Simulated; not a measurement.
## Al₃V (I4/mmm, No. 139; structure not from a measured cell): volume per atom by level of theory

No measured value is used here.

```json
[
 {"level (code)": "LDA", "value (Å³/atom)": "14.02"},
 {"level (code)": "PBE", "value (Å³/atom)": "…"},
 {"level (code)": "PBEsol", "value (Å³/atom)": "14.41"}
]
```

### Question
What belongs in the gaps?

### Answer

- PBE, value (Å³/atom): 14.75

The crystal itself was run without spin with LDA, PBE, PBEsol. LDA, PBE, PBEsol: the relaxation could not lower the start's symmetry, so the cell can be a saddle point above a distorted one. The program's density-functional and Hartree–Fock values are scalar-relativistic unless marked +SOC, with PAW data made under PBE.
